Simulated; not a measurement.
Adsorption energy and surface dipole of Y on the 1x1 (100) surface of rock-salt ZrN (cut with top plane N + Zr), one in a 2x1 cell, started at the site 'top N', worked from the runs' numbers; total energies count from the potentials' own zero.

Level of theory: PBE (plane waves to 420 eV, PAW).

Slab: 17 atoms, 7.0 Å thick at the start under the adsorbate (thin: gaps and levels are the slab's own); k 5x10x1, smearing 0.1 eV, dipole-corrected; 8 atoms held, the rest relaxed; start symmetry kept, larger cells not searched; no spin, no spin-orbit, no U, no dispersion correction. At the end it is bonded to N + 2 Zr, and its periodic images stand only 3.25 Å away along the short cell edge, so the results are for close rows of Y, not for a lone atom. In PBE it is, or lies within 0.03 eV of, the lowest of the starts that converged.

```csv
quantity,value
slab with the adsorbate,-40414.769 eV
"clean slab, same cell and mesh",-36566.692 eV
"reference, an atom of hcp Y",-3848.668 eV
area of the cell,21.11 Å²
change of the step from the bottom to the top vacuum level,0.314 eV
```

### Question
What is the adsorption energy against this reference?

### Answer
E(slab + adsorbate) − E(slab) − E(reference) = 0.59 eV, so in this state the adsorbate is less stable than in the reference, at a coverage of 4.74 a nm².

### Question
What dipole does adsorption add to the slab along the outward normal (Helmholtz relation, ε₀ = 0.005526 e/(V·Å))?

### Answer
p = −ε₀·A·ΔV = -0.037 e·Å = -0.18 D; its negative end points to the vacuum, which raises the vacuum level.
